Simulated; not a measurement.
Competing hops of Cu vacancy in Cu3Au (Pm-3m), neutral cell

Defect: Cu vacancy in Cu3Au (Pm-3m), neutral cell. The numbers are results of PBE, PAW (plane waves to 420 eV), not measurements.

Settings: 32 host sites, the relaxed PBE lattice, a 2×2×2 k-point mesh shifted by half a step, smearing 0.10 eV, spin-restricted, no image-charge correction. Energies are static. Spin-orbit coupling is left out. Forms of the defect that were not tried may lie lower.

Barriers: single points on a 4×4×4 k-point mesh shifted by half a step at the bands' geometries (they differ from the bands' own by up to 0.27 eV, and are uncertain by about as much).

```json
[
 {"Route": "a nearby Cu atom hops onto the vacant site", "Start site over the lowest site run (eV)": "0.00", "Hop (Å)": "2.72", "Forward barrier (eV)": "0.69", "Backward barrier (eV)": "0.69", "Neighbours at the start": "2 Au at 2.64, 2 Au at 2.67; Cu at 2.65, 4 Cu at 2.67, 2 Cu at 2.70 Å", "Neighbours at the saddle": "2 Au at 2.58; 2 Cu at 2.47, 2 Cu at 2.54 Å", "Saddle order": "first order", "Forward, on the band's own sampling (eV)": "0.44"},
 {"Route": "Au moves across to the other sublattice, leaving an antisite beside a new vacancy", "Start site over the lowest site run (eV)": "0.00", "Hop (Å)": "2.36", "Forward barrier (eV)": "1.03", "Backward barrier (eV)": "0.41", "Neighbours at the start": "4 Cu at 2.64, 2 Cu at 2.67, 4 Cu at 2.70, Cu at 2.76 Å", "Neighbours at the saddle": "2 Au at 2.88; 4 Cu at 2.52, 2 Cu at 2.97 Å", "Saddle order": "first order", "Forward, on the band's own sampling (eV)": "0.76"}
]
```

Paths come from nudged elastic bands with a climbing image. Of the routes that converged and passed our checks, the lowest saddle point lies 0.69 eV above the lowest of the sites run (a nearby Cu atom hops onto the vacant site); other sites, such as split forms, and other routes may lie lower. 

The whole set of runs took around 4 core-hours (rough).
